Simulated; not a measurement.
## A computed series for CdTe: element substitutions

Base system: CdTe in the zinc blende structure (space group F-43m, No. 216).

```
CdTe
1.0
    0.00000     3.30930     3.30930
    3.30930     0.00000     3.30930
    3.30930     3.30930     0.00000
Te Cd
1 1
Direct
  0.75000   0.75000   0.75000
  0.00000   0.00000   0.00000
```

Each row replaces one element on all its sites; cell and atoms are relaxed.

The values are results of PBE (PAW, no SOC), earlier PAW set, not measurements.

Candidates:
(a) Te → Pt
(b) Te → Se
(c) Te → Cr

Before the change:

```
Property               Value
-------------------  -------
Lattice parameter a  6.619 Å
```

**Question.** Order them by lattice parameter a, lowest first.

**Answer.** (a) Te → Pt (6.132 Å), (b) Te → Se (6.196 Å), (c) Te → Cr (6.368 Å)

The magnetic state is the one reached from the starting moments; the real material's order can differ, and small cells can't hold many antiferromagnetic ones. Stability against distortions was not tested. As relaxed here, CdPt and CrCd are hypothetical phases, not in the database extracts checked. Spin-polarised in the final run: CrCd; the other runs are not.
